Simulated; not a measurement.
The reference is Fe in the bcc (W type) structure (space group Im-3m, No. 229; ferromagnetic; relaxed with 0.1 eV smearing).

```xyz
1
Lattice="-1.3937 1.3937 1.3937 1.3937 -1.3937 1.3937 1.3937 1.3937 -1.3937" Properties=species:S:1:pos:R:3 pbc="T T T"
Fe     0.0000     0.0000     0.0000
```

Cartesian axes are those of the cell as printed.

The values are results of an electronic-structure code, PBEsol, PAW, cutoff 420 eV, no spin-orbit coupling, not measurements.

Strains are applied to the cell and any free atomic positions relax; under biaxial strain the out-of-plane vector relaxes too; under stress the whole cell relaxes.

One change was made to it. Results:

| quantity | base | after |
|---|---|---|
| energy relative to the base (free energy F) | 0 meV/atom | +0.7 meV/atom |
| largest site moment | 2.12 μB | 2.13 μB |

Question: Name the change that was made.
(A) uniaxial stress, 5 GPa compression along z
(B) biaxial strain +1.04 %, plane normal [001], relaxed out of plane
(C) isotropic strain −2.99 %
(D) uniaxial strain ε_xx = +0.83 %

Answer: D, uniaxial strain ε_xx = +0.83 %. For comparison, the energy relative to the base in the other runs: biaxial strain +1.04 %, plane normal [001], relaxed out of plane gives +2.2 meV/atom; isotropic strain −2.99 % gives +68 meV/atom; uniaxial stress, 5 GPa compression along z gives +3.8 meV/atom.

The magnetic state is the one reached from the starting moments; the real material's order can differ, and small cells can't hold many antiferromagnetic ones. Stability under load was not tested beyond the relaxation. The base started in Fmmm and relaxed to Im-3m at this level.
